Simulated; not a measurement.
## Ge, response to strain and stress

The reference is Ge in the diamond structure (space group Fd-3m, No. 227; a = 5.700 Å). Axes: x, y, z lie along the cube axes.

Atoms relax in every strained cell; under biaxial strain the out-of-plane vector relaxes, under stress the whole cell.

Method: plane-wave PAW DFT at the PBE-D3(BJ) level (unnamed code 420 eV), no spin-orbit coupling.

Candidates:
(a) tensor shear ε_yz = −1.12 %
(b) strain tensor (xx, yy, zz, yz, xz, xy) = (+1.54, +0.79, +1.73, +0.50, −0.14, +1.75) %
(c) biaxial strain +2.41 %, plane normal [110]
(d) 5 GPa uniaxial compression along x
(e) isotropic strain −0.89 %

Notes on the quantities. energy relative to the base: free energy F.

**Question.** Order them by energy relative to the base, highest first.

**Answer.** (d) 5 GPa uniaxial compression along x (+25 meV/atom), (b) strain tensor (xx, yy, zz, yz, xz, xy) = (+1.54, +0.79, +1.73, +0.50, −0.14, +1.75) % (+12 meV/atom), (c) biaxial strain +2.41 %, plane normal [110] (+11 meV/atom), (e) isotropic strain −0.89 % (+3.3 meV/atom), (a) tensor shear ε_yz = −1.12 % (+2.0 meV/atom)

A biaxial case was relaxed in a doubled cell and then solved in the primitive one. The k-mesh is 10×10×10, Γ-centred. Ge is a semiconductor, but PBE closes its gap or nearly so. Relaxations keep the symmetry that start and load share; stability was not tested. The base started in C2/m and relaxed to Fd-3m at this level.
